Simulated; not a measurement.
The starting structures come from a database of crystals and need not be the phases stable at ambient conditions.

 Where the default PAW files enter, the runs use the earlier of the program's two default sets.

Input:

```
CELL_PARAMETERS angstrom
      4.81270     0.00000     0.00000
      0.86289     4.96659     0.00000
      0.00000     0.00000     4.87188
ATOMIC_POSITIONS crystal
  Ti 0.72256 0.71315 0.44719
  Ti 0.27744 0.28685 0.55281
  Ti 0.27744 0.78685 0.94719
  Ti 0.72256 0.21315 0.05281
  O  0.55464 0.96677 0.74237
  O  0.44536 0.03323 0.25763
  O  0.44536 0.53323 0.24237
  O  0.55464 0.46677 0.75763
  O  0.93616 0.35156 0.32303
  O  0.06384 0.64844 0.67697
  O  0.06384 0.14844 0.82303
  O  0.93616 0.85156 0.17697
```

Space group of this cell: P2_1/c. The cell is taken as given; by r2SCAN its mean pressure is -1.4 GPa.

The numbers are results of r2SCAN (plane waves, PAW), not measurements.

The current runs along the normal of the first two printed vectors; no spin-orbit coupling. Scaled by the factor s: all lengths (ions clamped). The band gap is the one found on the k-mesh, not at the exact band edges. The meshes follow the cell: 8×6×6 and 8×6 across at s = 0.98, 6×6×6 and 6×6 across at s = 1.00, 6×6×6 and 6×6 across at s = 1.02.

```csv
s,mean pressure (GPa),band gap (eV)
0.98,16.6,2.81
1.00,-1.4,2.67
1.02,-15.2,?
```

**Question.** Take the slope of the band gap against ln s from the two given rows, extrapolate to s = 1.02, and say what the run there gives.

**Answer.** Slope = (2.81 − 2.67) / ln 0.98 = -6.93 eV. The line gives 2.67 + (-6.93) × ln 1.02 = 2.53 eV. The run gives 2.47 eV, slightly under the line. So small a miss does not prove a curvature: the gaps are rounded, and the two rows behind the slope use different k-meshes.
